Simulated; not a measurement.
Data:

```xyz
2
Lattice="0.0000 3.2144 3.1340 3.2144 0.0000 3.1340 3.2144 3.2144 0.0000" Properties=species:S:1:pos:R:3 pbc="T T T"
Ba     0.0000     0.0000     0.0000
S      3.2144     3.2144     3.1340
```

No spin polarisation.

Method: PBE, no spin-orbit coupling. Γ-centred 9×9×9 mesh, Fermi–Dirac width 0.05 eV.

Q: Predict the band gap and pressure.

A: The band gap is 2.13 eV. The pressure (mean of the normal stresses, compression positive) comes out as 1.19 GPa.

The cells carry an imposed strain or load. Whether these cells are dynamically stable was not tested. The cell was made from BaS in the rock salt structure (space group Fm-3m, No. 225) by this change: uniaxial strain ε_zz = −2.50 %.
